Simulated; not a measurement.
GaN under load (space group I-4m2), PBE with spin-orbit coupling, rigid bands. Condition of this run: biaxial stress in (001) of -16 GPa (compression positive) (the target of the relaxation). Band gap 0.94 eV, N_c = 1.13e18 cm⁻³ and N_v = 1.00e19 cm⁻³ at 300 K, conductivity masses along z (a = (0.00, 2.43, 2.03) Å; b = (2.43, 0.00, 2.03) Å; c = (2.43, 2.43, 0.00) Å) of 0.107 mₑ (electrons) and 0.173 mₑ (holes). Take k_BT = 0.02585 eV.

Task: What built-in voltage has an abrupt junction with N_A = 1e16 and N_D = 1e17 cm⁻³, all dopants ionised?

Result: V_bi = E_g/e − (k_BT/e) ln(N_c N_v/(N_A N_D)) = 0.94 − 0.02585 × 9.33 = 0.70 V, for the computed gap.

Task: What thermal injection velocity √(2k_BT/πm) limits a ballistic channel along the direction named?

Result: 1.64e7 cm/s for electrons and 1.29e7 cm/s for holes, a ratio of √(m_h/m_e) = 1.27, for dilute carriers.

Task: Find the intrinsic carrier density and the intrinsic Fermi level.

Result: n_i = √(N_c N_v) exp(−E_g/2k_BT) = 3.36e18 × exp(−18.18) = 4.3e10 cm⁻³. The level lies (k_BT/2) ln(N_v/N_c) = 28 meV from mid-gap (positive towards the conduction band). Each 0.1 eV added to the gap lowers n_i by a factor of 6.9.

Rigid bands with the computed gap; masses take one relaxation time for all states. Geometry: cell and atoms relaxed with PBEsol.
